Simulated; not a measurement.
# How far PBE and r2SCAN part for AlN, strain tensor (xx, yy, zz, yz, xz, xy) = (+0.02, −3.68, −0.79, −0.69, +0.67, +1.06) %

Take AlN in the wurtzite structure (space group P6_3mc, No. 186; a = 3.1298 Å, c = 5.0173 Å) as the base. Axes: x lies along a and z along c of the hexagonal cell.

(Cell as relaxed with PBE.)

Levels (PAW, earlier PAW set): PBE (420 eV, no SOC); r2SCAN (500 eV, spin-orbit coupling left out).

Each level relaxes its own structure.

```tsv
base	PBE	r2SCAN
volume per atom	10.64 Å³	10.40 Å³
lattice parameter a	3.130 Å	3.107 Å
band gap	4.04 eV	4.87 eV
```

The change: the symmetric strain tensor [0.0002 0.0106 0.0067; 0.0106 -0.0368 -0.0069; 0.0067 -0.0069 -0.0079]; the atoms relax in the strained cell.

```json
[
 {"quantity": "energy relative to the base (free energy F)", "PBE": "+23 meV/atom", "r2SCAN": "+25 meV/atom"},
 {"quantity": "band gap", "PBE": "4.39 eV", "r2SCAN": "5.26 eV"},
 {"quantity": "pressure (mean of the normal stresses, compression positive)", "PBE": "96.1 kbar", "r2SCAN": "104.6 kbar"},
 {"quantity": "shift of the gap caused by the change", "PBE": "+0.35 eV", "r2SCAN": "+0.39 eV"}
]
```

PBE's energy relative to the base lies 1.6 meV/atom below r2SCAN's; PBE's band gap lies 0.87 eV below r2SCAN's; PBE's pressure lies 8.5 kbar below r2SCAN's; PBE's shift of the gap caused by the change lies 0.033 eV below r2SCAN's. Neither level is exact; r2SCAN is the comparison here, not a measurement.

Whether these cells are dynamically stable was not tested.
